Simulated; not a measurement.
Starting structure for CO on the 1x1 (111) surface of fcc Pt, one in a 2x2 cell, started at the site 'hollow Pt-Pt-Pt over Pt at depth 4.6 Å'.

```xyz
18
Lattice="5.6144 0.0000 0.0000 -2.8072 4.8622 0.0000 0.0000 0.0000 26.0000" Properties=species:S:1:pos:R:3 pbc="T T T"
Pt     0.0000     1.6207     9.5649
Pt    -1.4036     4.0519     9.5649
Pt     2.8072     1.6207     9.5649
Pt     1.4036     4.0519     9.5649
Pt     1.4036     0.8104    11.8668
Pt     0.0000     3.2415    11.8668
Pt     4.2108     0.8104    11.8668
Pt     2.8072     3.2415    11.8668
Pt     0.0000     0.0000    14.1332
Pt    -1.4036     2.4311    14.1332
Pt     2.8072     0.0000    14.1332
Pt     1.4036     2.4311    14.1332
Pt     0.0000     1.6207    16.4351
Pt    -1.4036     4.0519    16.4351
Pt     2.8072     1.6207    16.4351
Pt     1.4036     4.0519    16.4351
C      1.4036     0.8104    18.5151
O      1.4036     0.8104    19.6651
```

Computed with PBE (plane waves to 420 eV, PAW).

Model: 18-atom slab, 6.9 Å thick at the start under the adsorbate (thin: gaps and levels are the slab's own), 6x6x1 mesh, Fermi-Dirac 0.1 eV, dipole correction, 8 atoms held, the rest relaxed; held to the start's symmetry, so lower structures may exist; no spin, no spin-orbit, no U, no dispersion correction. Held atoms (counted from 1): 1, 2, 3, 4, 5, 6, 7, 8.

Task: Which atoms move most when this structure relaxes, how far, and what energy is gained?

Result: the energy falls by 1.32 eV. At the end it is bonded to 3 Pt. In PBE it is, or lies within 0.03 eV of, the lowest of the starts that converged. Moves over a fifth of the largest (Å, atoms counted from 1):

```json
[
 {"atom": "C17", "Δx": "0.00", "Δy": "0.00", "Δz": "-0.64"},
 {"atom": "O18", "Δx": "0.00", "Δy": "0.00", "Δz": "-0.60"}
]
```

Path of the relaxation:

| step | E − E_final (eV) | largest force component (eV/Å) |
|---|---|---|
| 1 | 1.320 | 1.318 |
| 2 | 0.707 | 2.952 |
| 3 | 0.215 | 2.537 |
| 4 | 0.049 | 0.547 |
| 5 | 0.043 | 0.365 |
| 6 | 0.000 | 0.056 |
| 7 | 0.000 | 0.004 |
